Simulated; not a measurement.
Results of PBEsol (PAW) for Cs₂O (R-3m, No. 166).

Run with plane-wave cutoff 500 eV, 12×12×12 k mesh, gaussian smearing 0.02 eV, scalar-relativistic PAW data made under PBE.

Cell (relaxed at this level):

Cs₂O has the trigonal space group R-3m, hexagonal axes (No. 166), Pearson symbol hR3. Lattice parameters: a = b = 4.110 Å, c = 20.823 Å, α = β = 90.00°, γ = 120.00°. Cs on 6c is surrounded by 3 O at 2.812 Å (trigonal pyramidal). O on 3a is coordinated by 6 Cs at 2.812 Å (octahedral). (Neighbours: up to the widest gap in distance over summed covalent radii, below 1.35, at either atom; cation-cation and far metal-metal contacts left out.)
(The calculation used a cell of 3 atoms; values per cell refer to that cell.)

Task: Predict the band gap.

Result: 
- band gap = 0.92 eV (on the SCF k mesh)

Note: the cell has widely spaced layers and the level no dispersion term, so their spacing and the moduli can rest on weak binding.

Spin–orbit coupling is not included.

The computed numbers hold no vibrational or temperature effects.

Computing time: very roughly 120 core-seconds.
